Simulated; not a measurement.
By PBEsol, the system below comes out a metal.

Data:

```
CELL_PARAMETERS angstrom
      2.69123     0.00000     0.00000
      0.00000     2.69123     0.00000
      1.34561    -1.34561     1.90298
ATOMIC_POSITIONS crystal
  Rh 0.00000 0.00000 0.00000
```

Space group of this cell: Fm-3m, fcc (Cu type). The cell is taken as given; by PBEsol its mean pressure is -5.7 GPa.

The current runs along the normal of the first two printed vectors, the (001) plane. All runs by the program, plane waves and PAW, without spin-orbit coupling; the base is PBEsol. G/A is the ballistic (Sharvin) conductance per area, from counting channels on 34 × 34 or 36 × 36 k-points across the current. The small changes with length along the current may be noise of that mesh.

```csv
run,mean pressure (GPa),"G/A, both spins (10¹⁵ S/m²)"
base,-5.7,2.37
all lengths scaled by 0.98,13.1,(withheld)
all lengths scaled by 1.02,-19.2,(withheld)
"lengths across the current scaled by 0.98, ions clamped",6.3,2.41
"lengths across the current scaled by 1.02, ions clamped",-15.1,2.27
"lengths along the current scaled by 0.97, ions clamped",3.2,2.38
"lengths along the current scaled by 1.03, ions clamped",-12.9,2.40
```

What belongs in the gaps?


- all lengths scaled by 0.98, G/A, both spins (10¹⁵ S/m²): 2.42
- all lengths scaled by 1.02, G/A, both spins (10¹⁵ S/m²): 2.30
